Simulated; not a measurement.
**How far PBE and r2SCAN part for Ru, tensor shear ε_yz = +1.56 %**

Take Ru in the hcp (Mg type) structure (space group P6_3/mmc, No. 194; a = 2.722 Å, c = 4.294 Å; relaxed with 0.1 eV smearing) as the base. Axes: x lies along a and z along c of the hexagonal cell.

(Cell as relaxed with PBE.)

Levels (PAW, earlier PAW set): PBE (420 eV, spin-orbit coupling left out); r2SCAN (500 eV, without spin-orbit coupling).

Each level relaxes its own structure.

```tsv
base	PBE	r2SCAN
volume per atom	13.77 Å³	13.52 Å³
lattice parameter a	2.722 Å	2.706 Å
band gap	zero	zero
```

Now apply this change: tensor shear ε_yz = +1.56 % (engineering shear γ = 0.0312), atoms relaxed at fixed cell.

| quantity | PBE | r2SCAN |
|---|---|---|
| pressure (mean of the normal stresses, compression positive) | 0.3 GPa | ? |
| shortest interatomic distance | 2.623 Å | ? |

Task: What does r2SCAN give?

Result: 
- pressure (mean of the normal stresses, compression positive), r2SCAN: 0.3 GPa
- shortest interatomic distance, r2SCAN: 2.606 Å

PBE's shortest interatomic distance lies 0.017 Å above r2SCAN's (0.7 %); the two agree on the pressure. Neither level is exact; r2SCAN is the comparison here, not a measurement.

The cells carry an imposed strain or load. No phonon test of stability was made. The final runs are not spin-polarised.
